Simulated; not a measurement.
Consider the following.

```
AlP
1.0
    3.83678     0.00000     0.00000
    1.91839     3.32275     0.00000
    1.91839    -1.10758     3.17873
P Al
1 1
Direct
  0.50142   0.24929   0.74787
  0.99858   0.00071   0.00213
```

No spin polarisation.

Level of theory: r2SCAN (PAW, no spin-orbit coupling). k-mesh 10×10×10 (Γ-centred); smearing 0.05 eV (Fermi–Dirac).

Question: Predict the in-plane stress, valence-band top at Γ, gap character and band gap.

Answer: 
* **Mean in-plane stress (compression positive)**: +2.0 GPa
* **Valence-band top at Γ (three highest levels, from the VBM)**: 0.00, 0.00, -0.13 eV
* **Gap character**: indirect, Γ → F
* **Band gap**: 1.85 eV

The cells carry an imposed strain or load. Whether these cells are dynamically stable was not tested. The cell was made from AlP in the zinc blende structure (space group F-43m, No. 216) by this change: biaxial strain −0.96 %, plane normal [111], relaxed out of plane.
